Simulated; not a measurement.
## Band edges of zincblende BP (F-43m) under uniaxial stress along [110]

Cell and atoms are relaxed with PBEsol to each stress (compression positive); bands and masses by PBEsol with spin-orbit coupling, rigid bands (plane waves, PAW). Strains are changes of length against the unloaded cell.

Space group F-43m (No. 216); a = 4.5202 Å, b = 4.5202 Å, c = 4.5202 Å, α = 90.00°, β = 90.00°, γ = 90.00°

```
atom  site  symmetry       x       y       z
----  ----  --------  ------  ------  ------
B       4a      -43m  0.0000  0.0000  0.0000
P       4d      -43m  0.7500  0.7500  0.7500
```
(The calculation used a cell of 2 atoms; values per cell refer to that cell.)

```
stress (GPa)  strain [110] (%)  strain [1−10] (%)  strain [00−1] (%)  gap (eV)  mean mₑ*
------------  ----------------  -----------------  -----------------  --------  --------
-2.00                     0.53              -0.01              -0.12     1.052      0.33
-1.00                     0.26              -0.01              -0.06     1.077      0.33
0                            0                  0                  0     1.102      0.33
1.00                     -0.26               0.00               0.06     1.077      0.33
2.00                     -0.52               0.01               0.12     1.052      0.33
```

[110] is the direction of the load. Masses are conductivity masses at 300 K in electron masses, harmonic means over x, y and z.

### Question
From the two loads next to zero, find the Young modulus and the Poisson ratio (minus the transverse over the axial strain), taking [1−10] as the transverse direction.

### Answer
Between -1.00 and 1.00 GPa the strain along [110] changes by -0.52 % and that along [1−10] by 0.01 %. The modulus is 2.00/0.0052 = 380 GPa and the Poisson ratio 0.02 (PBEsol, atoms relaxed).

### Question
How fast does the gap move on either side of zero load?

### Answer
Under tension, (1.052 − 1.102) eV over -2.00 GPa = 25 meV/GPa, or about -9.4 eV per unit strain; under compression, (1.052 − 1.102) eV over 2.00 GPa = -25 meV/GPa, or about 9.6 eV per unit strain. The two slopes part by 50 meV/GPa; gaps are resolved to about 0.01 eV, which allows 10 meV/GPa, so they differ, even in sign: the gap has a turning point near zero load.

Masses are those of dilute carriers in rigid bands with one relaxation time, without polarons. Third decimals of gaps are kept for the arithmetic. Every relaxation keeps the zincblende phase (space group Imm2 under this load), so a transition, a distortion that breaks the symmetry or fracture can't show.
